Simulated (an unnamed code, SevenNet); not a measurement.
**Bulk modulus B0 of α-quartz-type GeO2 (metastable phase): levels of theory against measurement**

Reference value: 42 GPa (measured, room temperature, not corrected to a static lattice, from measured elastic constants; as tabulated in Sevik and Bulutay (2007), arXiv:cond-mat/0610176).

| level (code) | value (GPa) | cell (Å³/atom) |
|---|---|---|
| SevenNet-0 (SevenNet) | 33.8 | 14.32 |
| LDA (unnamed code) | (withheld) | 12.92 |
| PBE (unnamed code) | 36.8 | 14.40 |
| PBEsol (unnamed code) | 36.2 | 13.64 |
| r²SCAN (unnamed code) | 40.1 | 13.59 |

Task: What belongs in the gaps?

Result: 
- LDA (unnamed code), value (GPa): 38.9

Differences against the reference: SevenNet-0 -19.5 %, LDA -7.4 %, PBE -12.4 %, PBEsol -13.8 %, r²SCAN -4.5 %.

The reference is not for a static lattice or low temperature, so close values are not ranked against it.

The measured value isn't corrected to a static lattice, so vibrations enter the comparison. A static lattice is as a rule stiffer than a warm one, by over a tenth in soft solids.  Each level is taken at its own relaxed cell. Cutoffs differ between the levels. The unnamed code's density-functional and Hartree–Fock values are scalar-relativistic unless marked +SOC, with PAW data made under PBE.

Machine-learned potentials (SevenNet-0) are trained on DFT data, which may include these solids.

Differences are worked out from the printed values.
